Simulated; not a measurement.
(SiC)n/(MgO)m (10-10) superlattices, wurtzite type

Atoms and period relaxed at a fixed in-plane lattice; gaps on the mesh and listed points. Materials are held in the type named, stable or not.

Level of theory: PBE (plane waves to 420 eV, PAW). Scalar-relativistic, without spin–orbit coupling; PBE gaps are too small against experiment.

```
n/m  in-plane lattice  period (Å)  PBE gap (eV)
---  ----------------  ----------  ------------
1/3               GaN       11.19          1.36
2/6               GaN       22.51          0.91
1/7               SiC  (withheld)          0.93
3/7               SiC       28.78          0.59
4/4               SiC       22.55          0.86
```

Q: Fill in the missing entries.

A: 
- 1/7, period (Å): 23.39
